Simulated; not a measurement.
Defect: Ti-vacancy pair (Ti on one host Ag site, one Ag site vacant) in fcc Ag, neutral cell. The step: the Ti atom itself jumps into the vacancy (Ti-vacancy distance between ideal sites 2.93 Å throughout); the atom moves 2.96 Å along (0.00, 0.50, 0.50) of the unit cell; the moving atom starts with neighbours 5 Ag at 2.88, 6 Ag at 2.90 Å and ends with 5 Ag at 2.88, 6 Ag at 2.90 Å. A PBE band (plane-wave PAW, a 2×2×2 k-point mesh shifted by half a step, 32 host sites, 17 SCF runs with any check of the saddle's order, static, no finite-size correction) gives a forward barrier of 1.03 eV. The saddle point's order was not checked, and it lies on a symmetry element of the cell, where a band can be held. Forms of the defect that were not tried may lie lower. The start lies 0.087 eV above the lowest site run (PBE).

Single points at the band's start and saddle point can refine it. Rough cost of one point, in units of the band's mean SCF on the same machine:

```tsv
Level	Cost of one point
PBE, a 4×4×4 k-point mesh shifted by half a step	about 7
r2SCAN at 500 eV, a 2×2×2 k-point mesh shifted by half a step	about 4
```

### Question
Which of these move the barrier by more than 0.1 eV, and how far does each move it?

### Answer
PBE, a 4×4×4 k-point mesh shifted by half a step: -0.32 eV, so the band's 1.03 eV is not converged in k-points. r2SCAN at 500 eV stays below the limit, at -0.03 eV. Each functional is compared with PBE at the same k-points.

The program is a first-principles code.
